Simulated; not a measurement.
```yaml
crystal:
  lattice:
    - [0.00000, 1.78579, 1.83043]
    - [1.78579, 0.00000, 1.83043]
    - [1.78579, 1.78579, 0.00000]
  atoms:
    - { symbol: C, position: [0.00000, 0.00000, 0.00000] }
    - { symbol: C, position: [0.25000, 0.25000, 0.25000] }
```

No spin polarisation.

Calculations: unnamed code, PBE, PAW, cutoff 420 eV, spin-orbit coupling left out. Settings: 16×16×16 k-points, 0.05 eV Fermi–Dirac smearing.

Problem. Predict the band gap and valence-band top at Γ.

Solution. The band gap comes out as 3.77 eV and the valence-band top at Γ (three highest levels, from the VBM) is 0.00, 0.00, -0.38 eV.

The cells carry an imposed strain or load. Stability against distortions was not tested. The cell was made from C in the diamond structure (space group Fd-3m, No. 227) by this change: uniaxial strain ε_zz = +2.50 %.
